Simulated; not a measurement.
An input (r2SCAN+rVV10 (PAW; 500 eV plane waves; no spin-orbit coupling)):

Input:
```yaml
crystal:
  lattice:
    - [2.732536061, 0, 0]
    - [-1.3662680305, 2.3664456456, 0]
    - [0, 0, 13.0614881033]
  atoms:
    - { symbol: Mo, position: [0.3333333333, 0.6666666667, 0.25] }
    - { symbol: Mo, position: [0.6666666667, 0.3333333333, 0.75] }
    - { symbol: Ru, position: [0.3333333333, 0.6666666667, 0.5818997452] }
    - { symbol: Ru, position: [0.6666666667, 0.3333333333, 0.0818997452] }
    - { symbol: Ru, position: [0.6666666667, 0.3333333333, 0.4181002548] }
    - { symbol: Ru, position: [0.3333333333, 0.6666666667, 0.9181002548] }
basis: { ecutwfc: 500, ecutrho_ratio: 4, xc_grid: 4, fft_grid_basis: typed }
kpoints: { mp_grid: { grid: [19, 19, 4] } }
hamiltonian:
  xc: r2scan
  dispersion: rvv10
  pseudopotentials: { kind: paw }
scf: { occupations: { method: fermi_dirac, width: 0.05 }, convergence: { dr2_threshold: 0.0000000006 } }
output: { forces: true, stress: true }
checkpoint: { write: state.ck, write_every: 1000 }
```

Problem. Which symmetry and how many k-points will the program report, and about how many plane waves at Γ?

Solution. Space group P63/mmc (ITA 194) with 24 operations, k-points 120 of 1444, and 2099 plane waves at Γ.

Whether these cells are dynamically stable was not tested. All final runs are without spin polarisation. The cell was made from MoS2 by this change: S → Ru; the result is a hypothetical phase, not in the database extracts checked. MoRu2 changed shape or symmetry markedly on relaxing and may have left the parent's structure type.
